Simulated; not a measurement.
Start of a relaxation of Ru-slab on HfN(111), Hf-ended-slab (a run towards one local minimum of the spacing) (layers strained to one cell):

```yaml
crystal:
  lattice:
    - [5.49537, 0.00000, 0.00000]
    - [-2.74769, 4.75913, 0.00000]
    - [0.00000, 0.00000, 34.97200]
  atoms:
    - { symbol: Hf, position: [0.33333, 0.33333, 0.25735] }
    - { symbol: Hf, position: [0.66667, 0.00000, 0.25735] }
    - { symbol: Hf, position: [0.00000, 0.66667, 0.25735] }
    - { symbol: N, position: [0.33333, 0.00000, 0.29466] }
    - { symbol: N, position: [0.66667, 0.66667, 0.29466] }
    - { symbol: N, position: [0.00000, 0.33333, 0.29466] }
    - { symbol: Hf, position: [0.00000, 0.00000, 0.33197] }
    - { symbol: Hf, position: [0.33333, 0.66667, 0.33197] }
    - { symbol: Hf, position: [0.66667, 0.33333, 0.33197] }
    - { symbol: N, position: [0.33333, 0.33333, 0.36928] }
    - { symbol: N, position: [0.66667, 0.00000, 0.36928] }
    - { symbol: N, position: [0.00000, 0.66667, 0.36928] }
    - { symbol: Hf, position: [0.33333, 0.00000, 0.40659] }
    - { symbol: Hf, position: [0.66667, 0.66667, 0.40659] }
    - { symbol: Hf, position: [0.00000, 0.33333, 0.40659] }
    - { symbol: N, position: [0.00000, 0.00000, 0.44390] }
    - { symbol: N, position: [0.33333, 0.66667, 0.44390] }
    - { symbol: N, position: [0.66667, 0.33333, 0.44390] }
    - { symbol: Hf, position: [0.33333, 0.33333, 0.48121] }
    - { symbol: Hf, position: [0.66667, 0.00000, 0.48121] }
    - { symbol: Hf, position: [0.00000, 0.66667, 0.48121] }
    - { symbol: Ru, position: [0.33333, 0.66667, 0.55949] }
    - { symbol: Ru, position: [0.33333, 0.16667, 0.55949] }
    - { symbol: Ru, position: [0.83333, 0.66667, 0.55949] }
    - { symbol: Ru, position: [0.83333, 0.16667, 0.55949] }
    - { symbol: Ru, position: [0.50000, 0.50000, 0.62054] }
    - { symbol: Ru, position: [0.50000, 0.00000, 0.62054] }
    - { symbol: Ru, position: [0.00000, 0.50000, 0.62054] }
    - { symbol: Ru, position: [0.00000, 0.00000, 0.62054] }
    - { symbol: Ru, position: [0.33333, 0.66667, 0.68159] }
    - { symbol: Ru, position: [0.33333, 0.16667, 0.68159] }
    - { symbol: Ru, position: [0.83333, 0.66667, 0.68159] }
    - { symbol: Ru, position: [0.83333, 0.16667, 0.68159] }
    - { symbol: Ru, position: [0.50000, 0.50000, 0.74264] }
    - { symbol: Ru, position: [0.50000, 0.00000, 0.74264] }
    - { symbol: Ru, position: [0.00000, 0.50000, 0.74264] }
    - { symbol: Ru, position: [0.00000, 0.00000, 0.74264] }
```

Level of theory: PBE+D3(BJ) (plane waves to 420 eV, PAW). Scalar-relativistic, without spin–orbit coupling; the runs are not spin-polarised. Its k-point mesh 7×7×1, Fermi–Dirac width 0.05 eV. A dipole correction is on.

Held fixed: the whole cell; x and y of atoms 30, 31, 32, 33, 34, 35, 36, 37 are held; free forces relaxed under 0.02 eV/Å.

**Question.** What does it relax into, and how much energy is released?

**Answer.** The energy falls by 1.982 eV, and the end has space group P3, which the start had and the run cannot lower; the largest move of an atom within the cell is 0.359 Å (Ru34).

```yaml
crystal:
  lattice:
    - [5.49537, 0.00000, 0.00000]
    - [-2.74769, 4.75913, 0.00000]
    - [0.00000, 0.00000, 34.97200]
  atoms:
    - { symbol: Hf, position: [0.33324, 0.33325, 0.26324] }
    - { symbol: Hf, position: [0.66675, 0.00000, 0.26324] }
    - { symbol: Hf, position: [0.00000, 0.66676, 0.26324] }
    - { symbol: N, position: [0.33330, 0.99998, 0.30055] }
    - { symbol: N, position: [0.66668, 0.66670, 0.30055] }
    - { symbol: N, position: [0.00002, 0.33332, 0.30055] }
    - { symbol: Hf, position: [0.00000, 0.00000, 0.33637] }
    - { symbol: Hf, position: [0.33333, 0.66667, 0.33641] }
    - { symbol: Hf, position: [0.66667, 0.33333, 0.33633] }
    - { symbol: N, position: [0.33332, 0.33391, 0.37496] }
    - { symbol: N, position: [0.66609, 0.99941, 0.37496] }
    - { symbol: N, position: [0.00059, 0.66668, 0.37496] }
    - { symbol: Hf, position: [0.33366, 0.00162, 0.41372] }
    - { symbol: Hf, position: [0.66796, 0.66634, 0.41372] }
    - { symbol: Hf, position: [0.99838, 0.33204, 0.41372] }
    - { symbol: N, position: [0.00000, 0.00000, 0.44998] }
    - { symbol: N, position: [0.33333, 0.66667, 0.44829] }
    - { symbol: N, position: [0.66667, 0.33333, 0.44984] }
    - { symbol: Hf, position: [0.33430, 0.34153, 0.48734] }
    - { symbol: Hf, position: [0.65847, 0.99277, 0.48734] }
    - { symbol: Hf, position: [0.00723, 0.66570, 0.48734] }
    - { symbol: Ru, position: [0.33333, 0.66667, 0.55328] }
    - { symbol: Ru, position: [0.32706, 0.13384, 0.55316] }
    - { symbol: Ru, position: [0.80678, 0.67294, 0.55316] }
    - { symbol: Ru, position: [0.86616, 0.19322, 0.55316] }
    - { symbol: Ru, position: [0.49659, 0.49343, 0.61416] }
    - { symbol: Ru, position: [0.50657, 0.00316, 0.61416] }
    - { symbol: Ru, position: [0.99684, 0.50341, 0.61416] }
    - { symbol: Ru, position: [0.00000, 0.00000, 0.61422] }
    - { symbol: Ru, position: [0.33333, 0.66667, 0.67365] }
    - { symbol: Ru, position: [0.33333, 0.16667, 0.67418] }
    - { symbol: Ru, position: [0.83333, 0.66667, 0.67418] }
    - { symbol: Ru, position: [0.83333, 0.16667, 0.67418] }
    - { symbol: Ru, position: [0.50000, 0.50000, 0.73238] }
    - { symbol: Ru, position: [0.50000, 0.00000, 0.73238] }
    - { symbol: Ru, position: [0.00000, 0.50000, 0.73238] }
    - { symbol: Ru, position: [0.00000, 0.00000, 0.73241] }
```
